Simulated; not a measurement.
Consider the reaction energy. Reaction: 8 MoS2 (P6₃/mmc) + 1/2 H2 (gas) → Mo8HS16 (P3m1). A negative value means that the right-hand side lies lower.

Mo8HS16 (P3m1), 25 atoms in the cell; this is a structure built by hand that this text hasn't matched to a measured one; metallic (partly filled levels) with PBE; spin state with PBE: run without spin, k-point mesh 6×6×3 on the run's own vectors.
```yaml
crystal:
  lattice:
    - [6.30181, 0.00000, 0.00000]
    - [-3.15090, 5.45753, 0.00000]
    - [0.00000, 0.00000, 12.17156]
  atoms:
    - { symbol: Mo, position: [0.66832, 0.83416, 0.99642] }
    - { symbol: S, position: [0.00000, 0.00000, 0.87159] }
    - { symbol: S, position: [0.00000, 0.00000, 0.12748] }
    - { symbol: Mo, position: [0.00000, 0.00000, 0.49176] }
    - { symbol: S, position: [0.66631, 0.83315, 0.36346] }
    - { symbol: S, position: [0.66680, 0.83340, 0.62105] }
    - { symbol: Mo, position: [0.16584, 0.83416, 0.99642] }
    - { symbol: S, position: [0.50069, 0.00139, 0.86683] }
    - { symbol: S, position: [0.49956, 0.99913, 0.12546] }
    - { symbol: Mo, position: [0.50045, 0.00090, 0.49241] }
    - { symbol: S, position: [0.16685, 0.83315, 0.36346] }
    - { symbol: S, position: [0.16660, 0.83340, 0.62105] }
    - { symbol: Mo, position: [0.16584, 0.33168, 0.99642] }
    - { symbol: S, position: [0.50069, 0.49931, 0.86683] }
    - { symbol: S, position: [0.49956, 0.50044, 0.12546] }
    - { symbol: Mo, position: [0.50045, 0.49955, 0.49241] }
    - { symbol: S, position: [0.16685, 0.33369, 0.36346] }
    - { symbol: S, position: [0.16660, 0.33320, 0.62105] }
    - { symbol: Mo, position: [0.66667, 0.33333, 0.99672] }
    - { symbol: S, position: [0.99861, 0.49931, 0.86683] }
    - { symbol: S, position: [0.00087, 0.50044, 0.12546] }
    - { symbol: Mo, position: [0.99910, 0.49955, 0.49241] }
    - { symbol: S, position: [0.66667, 0.33333, 0.36342] }
    - { symbol: S, position: [0.66667, 0.33333, 0.62204] }
    - { symbol: H, position: [0.00000, 0.00000, 0.75576] }
```

MoS2 (P6₃/mmc), 6 atoms in the cell; spin state with PBE: run without spin, k-point mesh 12×12×4 on the run's own vectors.
```xyz
6
Lattice="3.1492 0.0000 0.0000 -1.5746 2.7273 0.0000 0.0000 0.0000 12.0895" Properties=species:S:1:pos:R:3 pbc="T T T"
Mo     1.5746     0.9091     9.0672
S      0.0000     1.8182    10.6330
S      0.0000     1.8182     7.5013
Mo     0.0000     1.8182     3.0224
S      1.5746     0.9091     4.5882
S      1.5746     0.9091     1.4566
```

An isolated H2 molecule (singlet) in a box of 11 × 11 × 13 Å.

Plane-wave PAW calculations with the program, its default PAW set, cutoff 420 eV, 500 eV for r2SCAN. The structures are at rest with PBE+D3(BJ); other levels are single points on them. Neutral cells; Fermi-Dirac smearing of at most 0.05 eV in the solids, energies taken to zero width. The lattices are those relaxed with PBE+D3(BJ), so at other levels the solids can be strained, which adds to the spread. Larger cells are relaxed from a start prepared with the learned potential CHGNet, on a coarser mesh till forces fall under 0.03 eV/Å, which some starts already meet. A dispersion term (D3(BJ), or D4 for r2SCAN) was computed beside these levels and is taken off wherever the name lacks it. No zero-point or thermal terms. The structures are the rest points that the relaxations reached, not proven lowest. The d electrons get no Hubbard U.

Question: Predict the value from r2SCAN.

Answer: 1.73 eV, for 8 MoS2 (P6₃/mmc) + 1/2 H2 (gas) → Mo8HS16 (P3m1).

Question: List the value at the remaining levels and say how far they part.

Answer: 
```csv
Functional,value (eV),less r2SCAN
PBE,1.63,-0.10
r2SCAN+D4,1.72,-0.01
```

The levels shown span 0.10 eV, from PBE (1.63) to r2SCAN (1.73).
